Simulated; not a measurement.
# Number of O neighbours of Ge in related cells

A. GeO2 (rutile, P4₂/mnm)
B. GeO2 (quartz type, P3₁21)

Computed with an electronic-structure code (plane waves, PAW), the program's default PAW set. Each column's cells are at rest at that level. The structures are the rest points that the relaxations reached, not proven lowest. Atoms count as bonded under 1.18 times the sum of their covalent radii (1.35 for H and a metal); two metal atoms count in their first shell alone, and not where both have two or more other neighbours. Mixed cases give the mean and the count of atoms with each number.

```tsv
system	PBE	r2SCAN (own geometry)
A	6	6
B	4	4
```

With PBE the value of A exceeds that of B by 2. With r2SCAN (own geometry) the value of A exceeds that of B by 2.

The program is an electronic-structure code.
